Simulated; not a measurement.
Worked example: self-consistent single point of a WS2 monolayer (P3m1, 3 atoms in the cell, vacuum along the third axis) in the unnamed code.

Level of theory: PBEsol, default PAW files made with PBE (plane waves; the unnamed code).

The change in words: lattice scaled by 0.98; basis.ecutwfc: 420 eV → 460 eV. Reference geometry:
```xyz
3
Lattice="3.1676 0.0000 0.0000 -1.5838 2.7432 0.0000 0.0000 0.0000 16.8658" Properties=species:S:1:pos:R:3 pbc="T T T"
W      0.0000     0.0000     0.0500
S      0.0000     1.8288    15.3142
S      0.0000     1.8288     1.5517
```

Reference input (self-consistent single point, DFT, PBEsol, plane waves, default PAW files made with PBE): basis.ecutwfc = 420 eV; kpoints.mp_grid.grid = 9 9 2; hamiltonian.xc = pbesol; hamiltonian.pseudopotentials = {kind: paw} (the program's default PAW files); scf.occupations.method = fixed. This run's input differs from it in these lines:

Unnamed-code input:
```diff
@@ -2,5 +2,5 @@
   lattice:
-    - [3.167602, 0.000000, 0.000000]
-    - [-1.583801, 2.743224, 0.000000]
-    - [0.000000, 0.000000, 16.865827]
+    - [3.104250, 0.000000, 0.000000]
+    - [-1.552125, 2.688360, 0.000000]
+    - [0.000000, 0.000000, 16.528510]
   atoms:
@@ -10,3 +10,3 @@
 basis:
-  ecutwfc: 420.0
+  ecutwfc: 460.0
 kpoints:
```

Log, with long lists cut:

```
SCF iter   1: F=—  HF=-12028.923866 eV  |F-HF|=—  |Δ(HF+E_count)|=         —  Δρ=6.48e-3  dr2=1.51e-1  ethr=1.77e-3  ⟨swp⟩=6.0  Hψ=2306  notcnv=0  defer=32
all-band conjugate gradients solve this SCF's bands
preconditioner: auto → none
SCF iter   2: F=—  HF=-12028.988136 eV  |F-HF|=—  |Δ(HF+E_count)|=   6.43e-2  Δρ=9.52e-3  dr2=5.30e-1  ethr=5.81e-4  ⟨swp⟩=4.8  Hψ=1172  notcnv=0  defer=47  recentre
   [... lines left out ...]
SCF iter   5: F=—  HF=-12028.907478 eV  |F-HF|=—  |Δ(HF+E_count)|=   1.16e-3  Δρ=5.55e-4  dr2=1.86e-4  ethr=2.30e-5  ⟨swp⟩=2.3  Hψ=536  notcnv=0  defer=48
SCF iter   6: F=—  HF=-12028.907827 eV  |F-HF|=—  |Δ(HF+E_count)|=   3.49e-4  Δρ=1.63e-4  dr2=1.57e-5  ethr=7.16e-7  ⟨swp⟩=2.1  Hψ=668  notcnv=0  defer=48
SCF iter   7: F=—  HF=-12028.907805 eV  |F-HF|=—  |Δ(HF+E_count)|=   2.19e-5  Δρ=2.03e-5  dr2=7.07e-7  ethr=6.04e-8  ⟨swp⟩=2.8  Hψ=828  notcnv=0  defer=43
SCF iter   8: F=-12028.907805 eV  HF=-12028.907805 eV  |F-HF|=2.98e-9  |Δ(HF+E_count)|=   1.16e-7  Δρ=7.30e-6  dr2=6.15e-8  ethr=3.85e-10  ⟨swp⟩=11.3  Hψ=3113  notcnv=0
SCF 1 converged in 8 iterations: F = -12028.907805 eV  dr2 = 6.15e-8
Free energy (F): -12028.907805 eV
Internal energy: -12028.907805 eV  (E = F + TS)
E sigma→0 (E₀):  -12028.907805 eV
Fermi energy:    0.676010 eV
--- Forces (eV/Å), atoms counted from 1 ---
  atom   1  W     -0.00000000     0.00000000    -1.92398571
  atom   2  S     -0.00000000    -0.00000000    -0.46405837
  atom   3  S      0.00000000    -0.00000000     2.38806395
--- Stress (GPa, compression-positive) ---
        3.606380       0.000000      -0.000000
        0.000000       3.606380      -0.000000
       -0.000000       0.000000       4.927929
  P = ⅓ Tr σ = 4.0469 GPa (40.469 kbar)
  The stress holds the Pulay correction. Without it, at fixed plane waves, as pw.x and ABINIT print it: P = 4.0406 GPa
```

The run converged in 8 iterations. Against the reference run the free energy goes up by 33.0 meV/atom, the pressure goes from -0.11 to 4.05 GPa, the largest force goes from 1.673 to 2.388 eV/Å and the gap on the mesh goes from 1.757 to 1.909 eV.

The starting cell comes from a database of computed structures (which also holds hypothetical and non-ambient phases and stackings), without a prior relaxation at this level. Its lattice was rescaled by up to half a per cent. One atom was moved a little off its site on purpose. For this run, on top of that: lattice scaled by 0.98. Spin-orbit coupling is off. Forces in this geometry exceed 1 eV/Å. The unnamed code's pressure includes its estimate of the finite-basis (Pulay) stress. It is averaged over the whole cell, vacuum included, so it depends on the vacuum's thickness and is not the pressure of bulk WS2.
